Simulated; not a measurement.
Start of a relaxation of rock-salt HfN (0 0 1) on 4H silicon carbide (1 0 0) (film strained to the substrate, started from cuts of the bulks and a machine-learned relaxation; slabs Si20C20 and Hf12N12, which can lie off the formulas), prepared with a machine-learned potential:

```xyz
64
Lattice="10.1293 0.0000 0.3988 0.0000 3.0941 0.0000 1.8188 0.0000 22.9305" Properties=species:S:1:pos:R:3 pbc="T T T"
Si     5.8478     2.3206     1.9937
Si    11.0116     2.3206     2.2208
Si     8.5485     0.7735     1.2213
Si     3.2884     0.7735     2.5949
C      7.7287     2.3206     1.9321
C      2.7804     2.3206     1.6527
C     10.3638     0.7735     1.3079
C      5.1839     0.7735     2.7983
Si     5.7366     0.7735     4.6172
Si    10.8111     0.7735     4.8170
Si     8.3155     2.3206     3.8273
Si     3.1586     2.3206     5.2957
C      7.6260     0.7735     4.6598
C      2.5777     0.7735     4.3757
C     10.1997     2.3206     3.9148
C      5.0531     2.3206     5.4423
Si     5.5912     2.3206     7.2589
Si    10.6423     2.3206     7.4665
Si     8.1611     0.7735     6.5043
Si     3.0091     0.7735     7.9475
C      7.4770     2.3206     7.3757
C      2.4154     2.3206     7.0427
C     10.0509     0.7735     6.5569
C      4.9045     0.7735     8.0956
Si     5.4530     0.7735     9.9171
Si    10.4657     0.7735    10.1160
Si     7.9921     2.3206     9.2181
Si     2.8886     2.3206    10.5207
C      7.3280     0.7735    10.1153
C      2.2418     0.7735     9.6775
C      9.8859     2.3206     9.2167
C      4.7638     2.3206    10.7381
Si     5.2689     2.3206    12.5883
Si    10.3318     2.3206    12.7014
Si     7.7620     0.7735    11.9937
Si     2.6640     0.7735    13.0518
C      7.1514     2.3206    12.9741
C      2.0658     2.3206    12.2304
C      9.6600     0.7735    11.8877
C      4.4981     0.7735    13.3206
Hf     2.1542     2.3206    17.5903
Hf     8.9060     2.3206    17.7413
Hf     5.6419     2.3206    17.6834
Hf     4.0350     0.7735    15.4112
Hf    10.7253     0.7735    15.5774
Hf     7.3349     0.7735    15.0436
Hf     2.1094     2.3206    22.0461
Hf     8.5947     2.3206    22.3336
Hf     5.3297     2.3206    22.4468
Hf     3.8207     0.7735    19.8174
Hf    10.4858     0.7735    20.1095
Hf     7.1328     0.7735    19.9757
N      3.9015     0.7735    17.6239
N     10.5931     0.7735    17.8283
N      7.2854     0.7735    17.6220
N      2.2842     2.3206    15.4702
N      9.0025     2.3206    15.5894
N      5.7187     2.3206    15.5989
N      3.8207     0.7735    21.9027
N     10.2674     0.7735    22.3110
N      6.9593     0.7735    22.1461
N      2.0780     2.3206    19.8264
N      8.8131     2.3206    20.0733
N      5.4676     2.3206    19.9694
```

Computed with PBE (plane waves to 420 eV, PAW). No spin–orbit coupling; the runs are not spin-polarised. Its k-point mesh 3×8×1, Fermi–Dirac width 0.05 eV.

Held fixed: cell quantities a, b, gamma; free forces relaxed under 0.04 eV/Å.

What does it relax into, and how much energy is released?

The energy falls by 1.249 eV, and the end has space group Pm, which the start had and the run cannot lower.

```xyz
64
Lattice="10.1283 0.0000 0.4241 0.0000 3.0941 0.0000 1.8623 0.0000 23.2753" Properties=species:S:1:pos:R:3 pbc="T T T"
Si     5.7913     2.3206     2.0132
Si    10.9987     2.3206     2.3088
Si     8.4762     0.7735     1.3390
Si     3.2991     0.7735     2.7300
C      7.7303     2.3206     2.0960
C      2.7471     2.3206     1.7962
C     10.3040     0.7735     1.4155
C      5.1840     0.7735     2.9063
Si     5.7467     0.7735     4.6970
Si    10.8287     0.7735     4.9437
Si     8.3285     2.3206     3.9413
Si     3.1898     2.3206     5.4264
C      7.6510     0.7735     4.7930
C      2.5933     0.7735     4.5124
C     10.2326     2.3206     4.0341
C      5.0942     2.3206     5.5577
Si     5.6433     2.3206     7.3677
Si    10.7045     2.3206     7.6114
Si     8.2124     0.7735     6.6276
Si     3.0744     0.7735     8.0736
C      7.5406     2.3206     7.5010
C      2.4761     2.3206     7.1740
C     10.1126     0.7735     6.6976
C      4.9796     0.7735     8.2168
Si     5.5442     0.7735    10.0304
Si    10.5719     0.7735    10.3051
Si     8.0963     2.3206     9.3434
Si     2.9988     2.3206    10.6468
C      7.4277     0.7735    10.2288
C      2.3531     0.7735     9.7991
C      9.9960     2.3206     9.3820
C      4.8790     2.3206    10.8558
Si     5.3288     2.3206    12.7163
Si    10.5091     2.3206    13.0249
Si     7.9357     0.7735    12.1099
Si     2.7652     0.7735    13.1324
C      7.2236     2.3206    13.0479
C      2.2321     2.3206    12.3177
C      9.8334     0.7735    12.0991
C      4.5969     0.7735    13.4568
Hf     2.0991     2.3206    17.8607
Hf     8.8685     2.3206    17.9927
Hf     5.5932     2.3206    17.8898
Hf     3.9066     0.7735    15.5974
Hf    10.7392     0.7735    15.6590
Hf     7.2314     0.7735    15.1467
Hf     2.2141     2.3206    22.4066
Hf     8.4919     2.3206    22.6717
Hf     5.3562     2.3206    22.8566
Hf     3.8048     0.7735    20.1067
Hf    10.4692     0.7735    20.5284
Hf     7.0997     0.7735    20.2856
N      3.8716     0.7735    17.8379
N     10.5657     0.7735    18.0553
N      7.2064     0.7735    17.9959
N      2.2453     2.3206    15.6686
N      8.8166     2.3206    15.8536
N      5.7067     2.3206    15.7803
N      3.8669     0.7735    22.2692
N     10.1536     0.7735    22.8028
N      6.8970     0.7735    22.4450
N      2.0641     2.3206    20.1933
N      8.7507     2.3206    20.4144
N      5.4637     2.3206    20.1776
```
